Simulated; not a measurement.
We look at the surface energy of the Ir(110) slab, the mean of its two faces. Reaction: 12 Ir (fcc) → cell A.

Cell A: a slab of Ir (fcc, Fm-3m) cut along (110), 12 atoms, rectangular cell of 3.87 × 2.74 Å (10.6 Å²), symmetry Pmmn, 14.8 Å thick under 16 Å of vacuum, in-plane vectors held at the crystal's; planes from bottom to top: Ir × 12; all atoms within 0.5 Å of the crystal's sites, so no reconstruction; spin state with PBE: run without spin, k-point mesh 12×17×1.
```
CELL_PARAMETERS angstrom
      3.87143     0.00000     0.00000
      0.00000     2.73751     0.00000
      0.00000     0.00000    31.05632
ATOMIC_POSITIONS crystal
  Ir 0.00000 0.75000 0.29992
  Ir 0.50000 0.25000 0.26196
  Ir 0.00000 0.75000 0.39013
  Ir 0.50000 0.25000 0.34656
  Ir 0.00000 0.75000 0.47775
  Ir 0.50000 0.25000 0.43355
  Ir 0.00000 0.75000 0.56645
  Ir 0.50000 0.25000 0.52225
  Ir 0.00000 0.75000 0.65344
  Ir 0.50000 0.25000 0.60987
  Ir 0.00000 0.75000 0.73804
  Ir 0.50000 0.25000 0.70008
```

Reference: Ir (fcc, Fm-3m), 1 atom in the cell, a perfect crystal on lattice vectors that match the other cells'; spin state with PBE: run without spin, k-point mesh 12×17×33 on the run's own vectors.

Computed with an electronic-structure code (plane waves, PAW), its PAW set soft_1, cutoff 420 eV. The structures are at rest with PBE, within the held lattices. Neutral cells; Fermi-Dirac smearing of at most 0.10 eV in the solids, energies taken to zero width. A dispersion term (D3(BJ), or D4 for r2SCAN) was computed beside these levels and is taken off wherever the name lacks it. Static lattices, no vibrational contributions. The structures are the rest points that the relaxations reached, not proven lowest. The runs are scalar-relativistic, without spin-orbit coupling. No correction for cell size.

Q: What is the computed value (PBE)?

A: 2.91 J/m², for 12 Ir (fcc) → cell A.

The program is a code for electronic structure.
